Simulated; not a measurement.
Surface energy of the (10-12) surface of WC-type WN in its 1x1 cell (cut with top plane N, bottom plane W), outermost plane spacing 0.84 Å in the ideal cut (one of several cuts of this face), worked from total energies, which count from the potentials' own zero.

All values below come from PBE (plane waves to 420 eV, PAW).

Model: 18-atom slab, N9W9, 10.9 Å thick at the start, 13x7x1 mesh, Fermi-Dirac 0.1 eV, dipole correction, all atoms relaxed; start symmetry kept, larger cells not searched; no spin, no spin-orbit, no U.

```tsv
quantity	value
slab, N9W9	-96918.3665 eV
bulk cell, NW, on the slab's in-plane mesh	-10768.9734 eV
area of one face	16.501 Å²
```

### Question
What surface energy follows, as the mean over the slab's two faces?

### Answer
the slab holds N = 9 bulk cells, so E(slab) − N·E(bulk) = 2.394 eV. Divided by 2A = 33.00 Å² this is 72.5 meV/Å², and with 1 eV/Å² = 16.02 J/m², γ = 1.16 J/m².
